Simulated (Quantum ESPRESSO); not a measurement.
A self-consistent single point of LaSe2 (P4/nmm, 6 atoms in the cell) with Quantum ESPRESSO.

Method: BLYP, GBRV 1.5 ultrasoft (PBE) pseudopotentials (plane waves; Quantum ESPRESSO 7.5).

```
LaSe2
1.0
    4.22502     0.00000     0.00000
    0.00000     4.22502     0.00000
    0.00000     0.00000     8.69487
La Se
2 4
Cartesian
  0.00000   2.11251   6.30126
  2.11251   0.00000   2.39361
  0.00000   2.11251   3.17919
  2.11251   0.00000   5.51568
  0.00000   0.00000   0.00000
  2.11251   2.11251   0.00000
```

Reference input (self-consistent single point, DFT, PBEsol, plane waves, GBRV 1.5 ultrasoft (PBESOL) pseudopotentials): ecutwfc = 40 Ry; ecutrho = 200 Ry; occupations = smearing; smearing = methfessel-paxton; degauss = 0.0073499 Ry; potentials = {La: la_pbesol_v1.uspp.F.UPF, Se: se_pbesol_v1.uspp.F.UPF}; K_POINTS = automatic 6 6 3 0 0 0; conv_thr = 1e-09 Ry; mixing_beta = 0.4. This run's input differs from it in these lines:

```diff
@@ -17,2 +17,3 @@
    degauss = 0.0073499
+   input_dft = 'blyp'
 /
@@ -23,4 +24,4 @@
 ATOMIC_SPECIES
-La   138.9055  la_pbesol_v1.uspp.F.UPF
-Se    78.9710  se_pbesol_v1.uspp.F.UPF
+La   138.9055  la_pbe_v1.uspp.F.UPF
+Se    78.9710  se_pbe_v1.uspp.F.UPF
 ATOMIC_POSITIONS {crystal}
```

Log, with long lists cut:

```
     Self-consistent Calculation

     iteration #  1     ecut=    40.00 Ry     beta= 0.40

     Threshold (ethr) on eigenvalues was too large:
     Diagonalizing with lowered threshold

     negative rho (up, down):  1.255E-01 0.000E+00

     total energy              =    -379.34637868 Ry
     estimated scf accuracy    <       0.17233021 Ry

     iteration #  2     ecut=    40.00 Ry     beta= 0.40

     negative rho (up, down):  1.142E-01 0.000E+00

     total energy              =    -379.38000460 Ry
     estimated scf accuracy    <       0.03342466 Ry

     iteration #  3     ecut=    40.00 Ry     beta= 0.40

     negative rho (up, down):  1.022E-01 0.000E+00

     WARNING: integrated charge=    46.00244749, expected=    46.00000000

     total energy              =    -379.38150748 Ry
     estimated scf accuracy    <       0.00677452 Ry

   [... 7 blocks of this kind left out ...]

     iteration # 11     ecut=    40.00 Ry     beta= 0.40

     negative rho (up, down):  9.571E-02 0.000E+00

     total energy              =    -379.38636891 Ry
     estimated scf accuracy    <       0.00000002 Ry

     iteration # 12     ecut=    40.00 Ry     beta= 0.40
     c_bands:  1 eigenvalues not converged

     negative rho (up, down):  9.571E-02 0.000E+00
     End of self-consistent calculation

     the Fermi energy is     9.9501 ev

!    total energy              =    -379.38636892 Ry
     estimated scf accuracy    <          3.4E-10 Ry
     smearing contrib. (-TS)   =       0.00015517 Ry
     internal energy E=F+TS    =    -379.38652409 Ry

     convergence has been achieved in  12 iterations

     negative rho (up, down):  9.571E-02 0.000E+00

     Forces acting on atoms (cartesian axes, Ry/au):

     atom    1 type  1   force =     0.00000000    0.00000000   -0.00065981
     atom    2 type  1   force =     0.00000000    0.00000000    0.00065981
     atom    3 type  2   force =     0.00000000    0.00000000    0.00147515
     atom    4 type  2   force =     0.00000000    0.00000000   -0.00147515
     atom    5 type  2   force =     0.00000000    0.00000000    0.00000000
   [... lines left out ...]
     Total force =     0.002285     Total SCF correction =     0.000060
   [... lines left out ...]

     negative rho (up, down):  9.571E-02 0.000E+00
          total   stress  (Ry/bohr**3)                   (kbar)     P=       48.41
   0.00034662   0.00000000   0.00000000           50.99        0.00        0.00
   0.00000000   0.00034662   0.00000000            0.00       50.99        0.00
   0.00000000   0.00000000   0.00029397            0.00        0.00       43.24

   JOB DONE.
```

The run converged in 12 iterations. Against the reference run the pressure goes from -3.00 to 4.84 GPa and the largest force, on the same Se atoms, keeps nearly its size (0.041 to 0.038 eV/Å) but reverses its direction. The full log also holds: “WARNING: integrated charge=    46.00244749, expected=    46.00000000”. The full log also holds: “WARNING: integrated charge=    46.00156708, expected=    46.00000000”.

The starting cell comes from a database of computed structures (which also holds hypothetical and non-ambient phases and stackings), without a prior relaxation at this level. With a pressure of about 5 GPa the cell is away from its equilibrium volume at this level.

Cost on one core of a shared machine: roughly 2 min.
